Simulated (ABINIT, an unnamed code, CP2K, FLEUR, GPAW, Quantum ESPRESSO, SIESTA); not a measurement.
**Code comparison for WBr₆ (P1, 7 atoms in the cell)**

Self-consistent single point, at a second geometry (atoms moved at random). First geometry:

```
WBr6
1.0
    3.28023     1.89385     5.96551
   -3.28023     1.89385     5.96551
    0.00000    -3.78769     5.96551
W Br
1 6
Direct
  0.00000   0.00000   0.00000
  0.22963   0.61674   0.91560
  0.77037   0.38326   0.08440
  0.91560   0.22963   0.61674
  0.08440   0.77037   0.38326
  0.61674   0.91560   0.22963
  0.38326   0.08440   0.77037
```

Second geometry:
```
WBr6
1.0
    3.28023     1.89385     5.96551
   -3.28023     1.89385     5.96551
    0.00000    -3.78769     5.96551
W Br
1 6
Direct
  0.98557   0.00486   0.00610
  0.23890   0.61541   0.91844
  0.78107   0.38092   0.07911
  0.91921   0.21942   0.61602
  0.07573   0.78111   0.37339
  0.61726   0.90286   0.23442
  0.38226   0.09544   0.77252
```

Shared settings, as the unnamed code writes them: kpoints.mp_grid.grid = 3 3 3; scf.occupations.method = fermi_dirac; scf.occupations.width = 0.01 eV. Potentials and cutoffs stand in the table.

```json
[
 {"code": "ABINIT", "model": "LDA (PW92), norm-conserving pseudopotentials (PseudoDojo nc-sr-04 LDA standard)", "ΔF from the first geometry (meV/atom)": "12.4", "pressure (GPa)": "-2.03", "largest force (eV/Å)": "0.847", "gap on the mesh (eV)": "0.833", "cutoff": "35 Ha"},
 {"code": "unnamed code", "model": "LDA (PW92), PAW files made with PBE", "ΔF from the first geometry (meV/atom)": "12.7", "pressure (GPa)": "-1.92", "largest force (eV/Å)": "0.856", "gap on the mesh (eV)": "0.829", "cutoff": "420 eV"},
 {"code": "Quantum ESPRESSO", "model": "LDA (PW92), PseudoDojo standard norm-conserving (LDA) pseudopotentials", "ΔF from the first geometry (meV/atom)": "12.4", "pressure (GPa)": "-2.03", "largest force (eV/Å)": "0.847", "gap on the mesh (eV)": "0.833", "cutoff": "70 Ry"},
 {"code": "SIESTA", "model": "LDA PW92, numerical atomic orbitals DZP, PseudoDojo LDA standard norm-conserving potentials (rewritten from UPF to PSML)", "ΔF from the first geometry (meV/atom)": "15.2", "pressure (GPa)": "-4.30", "largest force (eV/Å)": "0.935", "gap on the mesh (eV)": "0.700", "cutoff": "grid 350 Ry"},
 {"code": "FLEUR", "model": "LDA (Perdew-Zunger), all-electron FLAPW (FLEUR), scalar-relativistic valence", "ΔF from the first geometry (meV/atom)": "13.7", "pressure (GPa)": "–", "largest force (eV/Å)": "0.924", "gap on the mesh (eV)": "0.836", "cutoff": "Kmax 3.6 1/bohr"},
 {"code": "CP2K", "model": "LDA (Pade form), GPW, DZVP-MOLOPT-SR-GTH basis, GTH-PADE potentials (GTH_POTENTIALS)", "ΔF from the first geometry (meV/atom)": "16.3", "pressure (GPa)": "-1.10", "largest force (eV/Å)": "1.047", "gap on the mesh (eV)": "0.960", "cutoff": "grid 500 Ry"},
 {"code": "GPAW", "model": "LDA (Perdew-Wang 92), GPAW PAW datasets LDA (gpaw-data 1.0.1)", "ΔF from the first geometry (meV/atom)": "12.7", "pressure (GPa)": "-1.91", "largest force (eV/Å)": "0.847", "gap on the mesh (eV)": "0.827", "cutoff": "550 eV"}
]
```

Size of the force on each atom (eV/Å): Sizes of forces hide their directions.

```
code                 W1    Br2    Br3    Br4    Br5    Br6    Br7
----------------  -----  -----  -----  -----  -----  -----  -----
ABINIT            0.847  0.364  0.339  0.249  0.611  0.352  0.634
unnamed           0.856  0.338  0.363  0.219  0.650  0.325  0.612
Quantum ESPRESSO  0.847  0.364  0.339  0.249  0.611  0.352  0.634
SIESTA            0.935  0.169  0.581  0.071  0.896  0.230  0.458
FLEUR             0.924  0.287  0.435  0.156  0.750  0.265  0.578
CP2K              1.047  0.153  0.636  0.088  0.984  0.206  0.485
GPAW              0.847  0.331  0.366  0.214  0.655  0.325  0.604
```

A dash marks a value that a program does not give, or that is left out as unsure.

Gaps are read on the mesh.

On the unnamed code's run: spin-orbit coupling is off.

The spread over the programs that give each value: ΔF from the first geometry within 3.9 meV/atom; pressure within 3.20 GPa; largest force within 0.200 eV/Å; gap on the mesh within 0.260 eV.

SIESTA and CP2K use small atom-centred bases, whose incompleteness enters pressures, forces and empty levels differently from a plane-wave cutoff. FLEUR treats all electrons, but the usual bases taken here (sphere radii, linearisation, local orbitals, empty states) were not tested for convergence, so the values are no reference for the others. The unnamed code's pressure is given at a fixed set of plane waves, as the other plane-wave codes print theirs. In the pressure, SIESTA (by 2.32) lies more than 1 GPa from the median of the plane-wave programs. In the gap, SIESTA (by 0.131) and CP2K (by 0.129) lie more than 0.12 eV from the median of the plane-wave programs. In the force vectors, SIESTA (by 0.267), FLEUR (by 0.119) and CP2K (by 0.354) lie more than 0.08 eV/Å from the median of the plane-wave programs.

The starting cell comes from a database of computed structures (which also holds hypothetical and non-ambient phases and stackings), without a prior relaxation at this level. For this run, on top of that: atoms moved at random.

Keys are those of the unnamed code.
